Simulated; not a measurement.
Levels about the gap of amorphous Ge₂₄N₃₂ (56 atoms in a cell of 735 Å³, 4.95 g/cm³; zone centre alone, so wide bands show as single levels with stretches between that a denser mesh fills), at the geometry that PBE relaxed, where it gives -0.1 GPa on a denser mesh. The participation number counts the atoms over which a state spreads; weights are charges in smoothed Voronoi cells. The levels come from a single point, so bond lengths are those of that geometry. Method of the levels: r2SCAN, scalar-relativistic without spin-orbit coupling. Sampling: the zone centre alone; Fermi-Dirac width 0.01 eV; collinear spin, started from moments on atoms (the moments died out).

The cell was made by melting and quenching with the CHGNet potential and then relaxed with DFT. N atoms were pushed apart under 1.9 Å during the dynamics, to hinder bonds among them. The hot cell started wider than the set density and was brought back towards it in steps. It is the lowest in DFT energy of 2 quenches. It is a model cell: composition and starting density were chosen by hand, and all elements were melted together. No dispersion term was used. Its density started from a set value of 4.56 and ended at 4.95 g/cm³. Cooling (nominally 69 K/ps over its main leg) ran many orders faster than in experiment, which tends to leave more defects and strain. A cell of this size samples the disorder only roughly. The volume was free in the relaxation, at fixed shape. Stress components on the final sampling reach 5.0 GPa. On a 2×2×2 Γ-centred mesh force components of up to 0.25 eV/Å stay, since the relaxation ran on the zone centre alone.

```tsv
E - E(highest filled), eV	filling	spin	participation number	largest on	weight N	weight Ge
-0.60	filled	up	6.0	N, 3 neighbours	0.91	0.09
-0.38	filled	dn	10.6	N, 3 neighbours	0.74	0.26
-0.38	filled	up	10.6	N, 3 neighbours	0.74	0.26
-0.17	filled	dn	6.3	N, 3 neighbours	0.84	0.16
-0.17	filled	up	6.3	N, 3 neighbours	0.84	0.16
0.00	filled	dn	7.8	Ge, 3 neighbours	0.59	0.41
0.00	filled	up	7.8	Ge, 3 neighbours	0.59	0.41
0.90	empty	dn	39.1	Ge, 4 neighbours	0.52	0.48
0.90	empty	up	39.1	Ge, 4 neighbours	0.52	0.48
2.13	empty	up	25.6	Ge, 4 neighbours	0.52	0.48
2.13	empty	dn	25.6	Ge, 4 neighbours	0.52	0.48
2.37	empty	up	23.6	Ge, 4 neighbours	0.51	0.49
2.37	empty	dn	23.6	Ge, 4 neighbours	0.51	0.49
2.51	empty	up	24.3	Ge, 4 neighbours	0.51	0.49
```

Most localised among these is the filled level at -0.60 eV, on a N atom, which has 3 neighbours (Ge 1.85 Å, Ge 1.85 Å, Ge 1.87 Å).
